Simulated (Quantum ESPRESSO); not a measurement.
Output of a Quantum ESPRESSO run (abridged):

```
     Message from routine setup:
     using ibrav=0 with symmetry is DISCOURAGED, use correct ibrav instead
     G-vector sticks info
     --------------------
     sticks:   dense  smooth     PW     G-vecs:    dense   smooth      PW
     Sum        2639    1331    383                99743    35249    5623

     bravais-lattice index     =            0
     lattice parameter (alat)  =       9.0533  a.u.
     unit-cell volume          =    1031.2345 (a.u.)^3
     number of atoms/cell      =            8
     number of atomic types    =            3
     number of electrons       =        78.00
     number of Kohn-Sham states=           47
     kinetic-energy cutoff     =      40.0000  Ry
     charge density cutoff     =     320.0000  Ry
     scf convergence threshold =      1.0E-10
     mixing beta               =       0.7000
     number of iterations used =            8  plain     mixing
     Exchange-correlation= SLA  PZ   NOGX NOGC
                           (   1   1   0   0   0   0   0)

     crystal axes: (cart. coord. in units of alat)
               a(1) = (   1.000000   0.000000   0.000000 )
               a(2) = (   0.000000   0.633937   1.096112 )
               a(3) = (   0.000000  -0.633937   1.096112 )

     reciprocal axes: (cart. coord. in units 2 pi/alat)
               b(1) = (  1.000000  0.000000 -0.000000 )
               b(2) = ( -0.000000  0.788721  0.456158 )
               b(3) = (  0.000000 -0.788721  0.456158 )

     ./mg_lda_v1.4.uspp.F.UPF
     Pseudo is Ultrasoft, Zval = 10.0
     Using radial grid of  821 points,  7 beta functions with:
     Q(r) pseudized with  8 coefficients,  rinner =    1.200   1.200   1.200
                                                       1.200   1.200

     ./si_lda_v1.uspp.F.UPF
     Pseudo is Ultrasoft + core correction, Zval =  4.0
     Using radial grid of  899 points,  6 beta functions with:
     Q(r) pseudized with  8 coefficients,  rinner =    0.900   0.900   0.900
                                                       0.900   0.900

     ./w_lda_v1.2.uspp.F.UPF
     Pseudo is Ultrasoft + core correction, Zval = 14.0
     Using radial grid of  923 points,  8 beta functions with:
     Q(r) pseudized with  6 coefficients,  rinner =    1.350   1.350   1.350
                                                       1.350   1.350   1.350
                                                       1.350

     atomic species   valence    mass     pseudopotential
     Mg               10.00    24.30500     Mg( 1.00)
     Si                4.00    28.08500     Si( 1.00)
     W                14.00   183.84000     W ( 1.00)

      4 Sym. Ops. (no inversion) found

   Cartesian axes

     site n.     atom                  positions (alat units)
         1        Mg     tau(   1) = (   0.0000000  -0.3066989   0.9107813  )
         2        Mg     tau(   2) = (   0.0000000   0.3066989   0.9107813  )
         3        Mg     tau(   3) = (   0.0000000   0.0000000   1.4645152  )
         4        Mg     tau(   4) = (   0.5000000  -0.3204173   1.2690784  )
         5        Mg     tau(   5) = (   0.5000000   0.3204173   1.2690784  )
         6        Mg     tau(   6) = (   0.5000000   0.0000000   1.8200939  )
         7        Si     tau(   7) = (   0.0000000   0.0000000   0.4294128  )
         8        W      tau(   8) = (   0.5000000   0.0000000   0.6951323  )

     number of k points=    21  Fermi-Dirac smearing, width (Ry)=  0.0073
                       cart. coord. in units 2pi/alat
        k(    1) = (   0.0000000   0.0000000   0.0000000), wk =   0.0312500
        k(    2) = (   0.0000000  -0.1971804   0.1140394), wk =   0.1250000
        k(    3) = (   0.0000000   0.3943607  -0.2280789), wk =   0.0625000
   [... 18 lines left out ...]

     Dense  grid:    99743 G-vectors     FFT dimensions: (  54,  72,  72)

     Smooth grid:    35249 G-vectors     FFT dimensions: (  40,  48,  48)

     Initial potential from superposition of free atoms

     starting charge      76.0979, renormalised to      78.0000

     negative rho (up, down):  6.225E-02 0.000E+00

     Self-consistent Calculation

     iteration #  1     ecut=    40.00 Ry     beta= 0.70
     Davidson diagonalization with overlap
     ethr =  1.00E-02,  avg # of iterations =  5.7

     negative rho (up, down):  6.147E-02 0.000E+00

     total energy              =    -918.80122623 Ry
     estimated scf accuracy    <       0.91624320 Ry

     iteration #  2     ecut=    40.00 Ry     beta= 0.70
     Davidson diagonalization with overlap
     ethr =  1.17E-03,  avg # of iterations =  2.0

     negative rho (up, down):  6.306E-02 0.000E+00

     total energy              =    -918.91907834 Ry
     estimated scf accuracy    <       0.54666962 Ry

     iteration #  3     ecut=    40.00 Ry     beta= 0.70
     Davidson diagonalization with overlap
     ethr =  7.01E-04,  avg # of iterations =  2.7

     negative rho (up, down):  6.281E-02 0.000E+00

     total energy              =    -918.97281577 Ry
     estimated scf accuracy    <       0.75326908 Ry

   [... 8 blocks of this kind left out ...]

     iteration # 12     ecut=    40.00 Ry     beta= 0.70
     Davidson diagonalization with overlap
     ethr =  8.28E-13,  avg # of iterations =  4.2

     negative rho (up, down):  6.319E-02 0.000E+00

     total energy              =    -919.09977343 Ry
     estimated scf accuracy    <          3.3E-10 Ry

     iteration # 13     ecut=    40.00 Ry     beta= 0.70
     Davidson diagonalization with overlap
     ethr =  4.27E-13,  avg # of iterations =  2.4

     negative rho (up, down):  6.319E-02 0.000E+00

     End of self-consistent calculation

          k = 0.0000 0.0000 0.0000 (  4391 PWs)   bands (ev):

   -67.3532 -66.9504 -66.9482 -66.8252 -66.8227 -66.7065 -65.7590 -34.7993
   -34.7939 -34.7871 -34.4280 -34.4124 -34.4100 -34.4031 -34.3487 -34.3382
   -34.2966 -34.2837 -34.2796 -34.2573 -34.2427 -34.2362 -34.1725 -34.1675
   -34.1027 -29.9112 -29.9023 -29.8876  -1.0450   2.8462   4.2688   4.5039
     5.4103   5.4353   5.7403   5.7468   6.4820   6.9855   7.1927   8.4748
     8.5993   9.5910  10.6624  11.1704  11.2263  11.2503  11.3340

          k = 0.0000-0.1972 0.1140 (  4415 PWs)   bands (ev):

   -67.3532 -66.9501 -66.9485 -66.8249 -66.8230 -66.7065 -65.7591 -34.7993
   -34.7937 -34.7870 -34.4240 -34.4121 -34.4103 -34.4063 -34.3472 -34.3398
   -34.2937 -34.2845 -34.2781 -34.2610 -34.2418 -34.2371 -34.1729 -34.1675
   -34.1026 -29.9117 -29.9030 -29.8877  -0.8433   2.2655   3.7498   4.1848
     5.2597   5.4807   6.1073   6.7354   7.1591   7.2893   7.4967   8.2903
     8.8084   9.5010   9.9176  10.3499  10.6846  11.3317  11.4989

   [... 19 blocks of this kind left out ...]

     the Fermi energy is     7.9143 ev

!    total energy              =    -919.09977343 Ry
     estimated scf accuracy    <          1.3E-11 Ry
     smearing contrib. (-TS)   =      -0.01026047 Ry
     internal energy E=F+TS    =    -919.08951296 Ry

     The total energy is F=E-TS. E is the sum of the following terms:
     one-electron contribution =    -647.81962182 Ry
     hartree contribution      =     319.47299063 Ry
     xc contribution           =    -143.83998325 Ry
     ewald contribution        =    -446.90289852 Ry

     convergence has been achieved in  13 iterations

     negative rho (up, down):  6.319E-02 0.000E+00

     Forces acting on atoms (cartesian axes, Ry/au):

     atom    1 type  1   force =     0.00000000    0.00295747   -0.00219767
     atom    2 type  1   force =     0.00000000   -0.00295747   -0.00219767
     atom    3 type  1   force =     0.00000000    0.00000000    0.00117870
     atom    4 type  1   force =     0.00000000    0.00108429    0.00053557
     atom    5 type  1   force =     0.00000000   -0.00108429    0.00053557
     atom    6 type  1   force =     0.00000000   -0.00000000   -0.00158343
     atom    7 type  2   force =     0.00000000    0.00000000    0.00321121
     atom    8 type  3   force =     0.00000000    0.00000000    0.00051772

     Total force =     0.006675     Total SCF correction =     0.000015

     negative rho (up, down):  6.319E-02 0.000E+00
          total   stress  (Ry/bohr**3)                   (kbar)     P=      -41.02
  -0.00029354   0.00000000   0.00000000          -43.18        0.00        0.00
   0.00000000  -0.00028475   0.00000000            0.00      -41.89        0.00
   0.00000000   0.00000000  -0.00025826            0.00        0.00      -37.99

   JOB DONE.
```

Problem. Write an input that gives this output.

Solution. Other spellings and defaults could give the same log, and not every line can be read from it. The input that was run (DFT, LDA (PZ), plane waves, GBRV 1.5 ultrasoft (LDA) pseudopotentials):

```fortran
&CONTROL
  calculation = 'scf',
  prefix = 'pwscf',
  outdir = './tmp',
  pseudo_dir = './',
  tprnfor = .true.,
  tstress = .true.,
/
&SYSTEM
  ibrav = 0,
  nat = 8,
  ntyp = 3,
  ecutwfc = 40,
  ecutrho = 320,
  occupations = 'smearing',
  smearing = 'fd',
  degauss = 0.0073499,
/
&ELECTRONS
  conv_thr = 1e-10,
/
ATOMIC_SPECIES
Mg    24.3050  mg_lda_v1.4.uspp.F.UPF
Si    28.0850  si_lda_v1.uspp.F.UPF
W    183.8400  w_lda_v1.2.uspp.F.UPF
CELL_PARAMETERS {angstrom}
   4.79082000     0.00000000     0.00000000
   0.00000000     3.03708000     5.25127500
   0.00000000    -3.03708000     5.25127500
ATOMIC_POSITIONS {alat}
Mg    0.00000000   -0.30669892    0.91078133
Mg    0.00000000    0.30669892    0.91078133
Mg    0.00000000    0.00000000    1.46451516
Mg    0.50000000   -0.32041732    1.26907840
Mg    0.50000000    0.32041732    1.26907840
Mg    0.50000000    0.00000000    1.82009387
Si    0.00000000    0.00000000    0.42941281
W     0.50000000    0.00000000    0.69513227
K_POINTS {automatic}
4 4 4  0 0 0
```

The starting cell comes from a database of computed structures (which also holds hypothetical and non-ambient phases and stackings), without a prior relaxation at this level. Spin polarisation is off. With a pressure of about -4 GPa the cell is away from its equilibrium volume at this level.
